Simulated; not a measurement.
**Ir: response to strain**

Consider Ir in the fcc (Cu type) structure (space group Fm-3m, No. 225; relaxed with 0.1 eV smearing).

```yaml
crystal:
  lattice:
    - [0.00000, 1.93579, 1.93579]
    - [1.93579, 0.00000, 1.93579]
    - [1.93579, 1.93579, 0.00000]
  atoms:
    - { symbol: Ir, position: [0.00000, 0.00000, 0.00000] }
```

Cartesian axes are those of the cell as printed.

Strains are applied to the cell and any free atomic positions relax; under biaxial strain the out-of-plane vector relaxes too.

All numbers come from PBE/PAW, spin-orbit coupling left out.

Candidates:
(a) biaxial strain +2.50 %, plane normal [001], relaxed out of plane
(b) biaxial strain +0.50 %, plane normal [001], relaxed out of plane
(c) biaxial strain −1.50 %, plane normal [001], relaxed out of plane

Order them by out-of-plane strain, lowest first.

(a) biaxial strain +2.50 %, plane normal [001], relaxed out of plane (-1.93 %), (b) biaxial strain +0.50 %, plane normal [001], relaxed out of plane (-0.39 %), (c) biaxial strain −1.50 %, plane normal [001], relaxed out of plane (+1.20 %)

Stability against distortions was not tested. The final runs are not spin-polarised.
